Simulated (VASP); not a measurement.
CaO: transverse stress against strain

CaO (rock salt, Fm-3m, 13.911 Å³/atom and stress up to 0.18 GPa in the relaxed cell, cube axes along x, y and z) under an equal strain ε along x and y, with z held. r2SCAN in VASP (plane waves, PAW), 600 eV, 12×12×12 Γ-centred mesh, Gaussian smearing 0.05 eV; ions are relaxed, or left where forces stay under 0.02 eV/Å, within the symmetry of each cell. Stress is positive for a compressed cell.

Here s stands for strain and y for stress zz.

```csv
strain (%),stress zz (GPa)
-1.50,1.62
-1.00,1.00
-0.50,0.41
0.00,-0.18
0.50,-0.75
1.00,-1.31
1.50,-1.87
3.00,?
```

Using a straight line, estimate the missing y at s = 3.00 from the other rows, showing the fit.

Means: s 0, y -0.154. About the means, the sum of products is -8.1250 and the sum of squares of s is 7.0000; the slope is their ratio. Least squares gives y = -0.154 - 1.1607·s. Residuals (row less fit): 0.033, -0.007, -0.016, -0.026, -0.016, 0.005, 0.025; standard error 0.024 (degrees of freedom: 5). The slope gives the elastic constant 2C12 = 116.1 ± 0.9 GPa (± standard error of the fit, which holds the terms cut off). At the withheld row, y = -0.154 - 1.1607 × 3.0 = -3.636 GPa. The calculation gives -3.45 GPa, 0.186 GPa above the prediction (3.7 % of the range of y in the table). The row lies outside the fitted rows, so this is an extrapolation. From the scatter of the fitted rows alone, a prediction at this place has a standard error of 0.038 GPa, so the miss is 4.9 times that.

A polynomial of degree 2 through the 12 other runs of the series gives -3.44 there, so most of the miss is curvature that the fit leaves out. Rows are the converged runs of the series near zero and its far end, less any whose ions stayed unrelaxed beside relaxed ones; series whose fitted rows scatter by over a few per cent of the range, as at a crossing or softening among them, aren't shown in this form. Most that stay on the fit to the last digits aren't either.
